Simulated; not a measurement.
Starting structure for the (10-10) surface of 6H silicon carbide in its 1x1 cell (cut with top plane 2 C + 2 Si, bottom plane 2 C + 2 Si), relaxed from an ideal cut (the real face may reconstruct), outermost plane spacing 0.89 Å in the ideal cut (one of several cuts of this face).

```yaml
crystal:
  lattice:
    - [3.09496, 0.00000, 0.00000]
    - [0.00000, 15.18646, 0.00000]
    - [0.00000, 0.00000, 29.00000]
  atoms:
    - { symbol: C, position: [0.00000, 0.45817, 0.28434] }
    - { symbol: C, position: [0.00000, 0.79169, 0.28434] }
    - { symbol: Si, position: [0.00000, 0.33318, 0.28434] }
    - { symbol: Si, position: [0.00000, 0.66669, 0.28434] }
    - { symbol: C, position: [0.50000, 0.12531, 0.31515] }
    - { symbol: C, position: [0.50000, 0.62531, 0.31515] }
    - { symbol: Si, position: [0.50000, 0.49996, 0.31515] }
    - { symbol: Si, position: [0.50000, 0.99996, 0.31515] }
    - { symbol: C, position: [0.00000, 0.29169, 0.34596] }
    - { symbol: C, position: [0.00000, 0.95817, 0.34596] }
    - { symbol: Si, position: [0.00000, 0.16669, 0.34596] }
    - { symbol: Si, position: [0.00000, 0.83318, 0.34596] }
    - { symbol: C, position: [0.50000, 0.45817, 0.37677] }
    - { symbol: C, position: [0.50000, 0.79169, 0.37677] }
    - { symbol: Si, position: [0.50000, 0.33318, 0.37677] }
    - { symbol: Si, position: [0.50000, 0.66669, 0.37677] }
    - { symbol: C, position: [0.00000, 0.12531, 0.40758] }
    - { symbol: C, position: [0.00000, 0.62531, 0.40758] }
    - { symbol: Si, position: [0.00000, 0.49996, 0.40758] }
    - { symbol: Si, position: [0.00000, 0.99996, 0.40758] }
    - { symbol: C, position: [0.50000, 0.29169, 0.43838] }
    - { symbol: C, position: [0.50000, 0.95817, 0.43838] }
    - { symbol: Si, position: [0.50000, 0.16669, 0.43838] }
    - { symbol: Si, position: [0.50000, 0.83318, 0.43838] }
    - { symbol: C, position: [0.00000, 0.45817, 0.46919] }
    - { symbol: C, position: [0.00000, 0.79169, 0.46919] }
    - { symbol: Si, position: [0.00000, 0.33318, 0.46919] }
    - { symbol: Si, position: [0.00000, 0.66669, 0.46919] }
    - { symbol: C, position: [0.50000, 0.12531, 0.50000] }
    - { symbol: C, position: [0.50000, 0.62531, 0.50000] }
    - { symbol: Si, position: [0.50000, 0.49996, 0.50000] }
    - { symbol: Si, position: [0.50000, 0.99996, 0.50000] }
    - { symbol: C, position: [0.00000, 0.29169, 0.53081] }
    - { symbol: C, position: [0.00000, 0.95817, 0.53081] }
    - { symbol: Si, position: [0.00000, 0.16669, 0.53081] }
    - { symbol: Si, position: [0.00000, 0.83318, 0.53081] }
    - { symbol: C, position: [0.50000, 0.45817, 0.56162] }
    - { symbol: C, position: [0.50000, 0.79169, 0.56162] }
    - { symbol: Si, position: [0.50000, 0.33318, 0.56162] }
    - { symbol: Si, position: [0.50000, 0.66669, 0.56162] }
    - { symbol: C, position: [0.00000, 0.12531, 0.59242] }
    - { symbol: C, position: [0.00000, 0.62531, 0.59242] }
    - { symbol: Si, position: [0.00000, 0.49996, 0.59242] }
    - { symbol: Si, position: [0.00000, 0.99996, 0.59242] }
    - { symbol: C, position: [0.50000, 0.29169, 0.62323] }
    - { symbol: C, position: [0.50000, 0.95817, 0.62323] }
    - { symbol: Si, position: [0.50000, 0.16669, 0.62323] }
    - { symbol: Si, position: [0.50000, 0.83318, 0.62323] }
    - { symbol: C, position: [0.00000, 0.45817, 0.65404] }
    - { symbol: C, position: [0.00000, 0.79169, 0.65404] }
    - { symbol: Si, position: [0.00000, 0.33318, 0.65404] }
    - { symbol: Si, position: [0.00000, 0.66669, 0.65404] }
    - { symbol: C, position: [0.50000, 0.12531, 0.68485] }
    - { symbol: C, position: [0.50000, 0.62531, 0.68485] }
    - { symbol: Si, position: [0.50000, 0.49996, 0.68485] }
    - { symbol: Si, position: [0.50000, 0.99996, 0.68485] }
    - { symbol: C, position: [0.00000, 0.29169, 0.71566] }
    - { symbol: C, position: [0.00000, 0.95817, 0.71566] }
    - { symbol: Si, position: [0.00000, 0.16669, 0.71566] }
    - { symbol: Si, position: [0.00000, 0.83318, 0.71566] }
```

The numbers are results of PBE (plane waves to 420 eV, PAW), not measurements.

Model: 60-atom slab, C30Si30, 12.5 Å thick at the start, 8x2x1 mesh, Fermi-Dirac 0.025 eV, dipole correction, all atoms relaxed; symmetry of the start imposed; no spin (no spin-polarised run to compare, though such a face may carry moments), no spin-orbit, no U.

Q: Which atoms move most when this structure relaxes, how far, and what energy is gained?

A: the energy falls by 2.90 eV. Moves over a fifth of the largest (Å, atoms counted from 1):

```
atom    Δx     Δy     Δz
----  ----  -----  -----
Si4   0.00   0.14   0.28
Si59  0.00   0.14  -0.28
Si8   0.00   0.12   0.25
Si55  0.00   0.12  -0.25
C1    0.00  -0.10   0.15
C58   0.00  -0.10  -0.15
C5    0.00  -0.06   0.13
C54   0.00  -0.06  -0.13
Si7   0.00  -0.06  -0.07
Si56  0.00  -0.06   0.07
C6    0.00  -0.06  -0.05
C53   0.00  -0.06   0.05
```

Path of the relaxation:

```json
[
 {"step": "1", "E − E_final (eV)": "2.898"},
 {"step": "2", "E − E_final (eV)": "0.949"},
 {"step": "3", "E − E_final (eV)": "0.282"},
 {"step": "4", "E − E_final (eV)": "0.015"},
 {"step": "5", "E − E_final (eV)": "0.003"},
 {"step": "7", "E − E_final (eV)": "0.000"}
]
```
